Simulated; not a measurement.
The parent structure is KI in the rock salt structure (space group Fm-3m, No. 225; a = 7.1824 Å). Axes: x, y, z lie along the cube axes.

Computed with PBE (plane waves to 420 eV, PAW, no spin-orbit coupling).

Strains are applied to the cell and any free atomic positions relax; under biaxial strain the out-of-plane vector relaxes too.

One change was made to it. Results:

The band gap decreases by 0.07 eV (3.86 eV → 3.79 eV); the valence-band top at Γ (three highest levels, from the VBM) changes from 0.00, 0.00, 0.00 eV to 0.00, -0.06, -0.06 eV.

Task: Which change produced these results?
A. biaxial strain −1.67 %, plane normal [111], relaxed out of plane
B. biaxial strain +1.25 %, plane normal [111], relaxed out of plane
C. biaxial strain −2.08 %, plane normal [111], relaxed out of plane
D. biaxial strain +0.42 %, plane normal [111], relaxed out of plane

Result: B, biaxial strain +1.25 %, plane normal [111], relaxed out of plane. For comparison, the band gap in the other runs: biaxial strain +0.42 %, plane normal [111], relaxed out of plane gives 3.83 eV; biaxial strain −2.08 %, plane normal [111], relaxed out of plane gives 3.86 eV; biaxial strain −1.67 %, plane normal [111], relaxed out of plane gives 3.86 eV.

With I present, leaving out spin-orbit coupling can change the band edges. No phonon test of stability was made.

The program is an electronic-structure code.
